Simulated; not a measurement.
## silicon: the defect As interstitial started as a split pair with Si

Level of theory: PBE, PAW (plane waves to 420 eV). A 2×2×2 supercell of 64 sites was used; the energies come from a 2×2×2 shifted sampling of its zone. Site at the start: split with Si along <110>. Charged cells carry a point-charge image correction with potential alignment at far atoms. Dielectric constants: PBE linear response of the host. Host gap at this level: 0.61 eV. A cell of this size leaves errors of a few tenths of an eV. Levels are measured in PBE's own, too narrow, gap. Spin–orbit coupling is left out. Each state is the lowest found from its start.

Formation energies E_f are given with the Fermi level at the valence-band maximum. Chemical conditions: impurity bounded by its compound with the host (Δμ(As) = -0.13 eV, bounded by SiAs2 (Pbam); only phases computed here count, gases as isolated molecules at 0 K). Reference phases: As: rhombohedral As.

The name describes the start; the neighbours show where the added atom ended.

```
charge         moment (μB)  point group  largest move off a lattice site (Å)                    neighbours of the added atom at the end (Å)  image correction with alignment (eV)  E_f, impurity bounded by its compound with the host (eV)  above the lowest spin state (eV)
------  ------------------  -----------  -----------------------------------  -------------------------------------------------------------  ------------------------------------  --------------------------------------------------------  --------------------------------
+2†               quenched            –                                 0.24  Si 2.39, Si 2.46, Si 2.51, Si 2.51, Si 2.93, Si 3.10, Si 3.10                                  0.90                                                         –                              0.00
+1      not spin-polarised           Cs                                 0.24  Si 2.39, Si 2.46, Si 2.51, Si 2.51, Si 2.95, Si 3.08, Si 3.08                                  0.36                                                      3.38                              0.00
+1                     0.0           Cs                                 0.24  Si 2.39, Si 2.46, Si 2.51, Si 2.51, Si 2.95, Si 3.08, Si 3.08                                  0.36                                                      3.38                              0.00
0†              fractional            –                                 0.33  Si 2.33, Si 2.46, Si 2.50, Si 2.65, Si 2.83, Si 3.01, Si 3.05                                  0.00                                                      3.63                              0.00
−1      not spin-polarised           C1                                 0.67  Si 2.29, Si 2.30, Si 2.60, Si 2.62, Si 2.88, Si 2.90, Si 3.31                                 -0.11                                                      4.13                              0.00
```

† Not settled in this cell, so no level is given: charge +2: a level filled in part, carriers not clearly localised, level within 0.1 eV of a band edge or past it; charge 0: fractional moment, a level filled in part, carriers not clearly localised.

Point groups are those of the whole cell at tolerances of 0.03 and 0.1 Å ("near" where only the looser one holds); none is given for unsettled states.

Starting moments that weren't kept: charge +2 began with 1 μB and ended with 0.0; charge +1 began with 2 μB and ended with 0.0; charge 0 began with 1 μB and ended with 0.5.
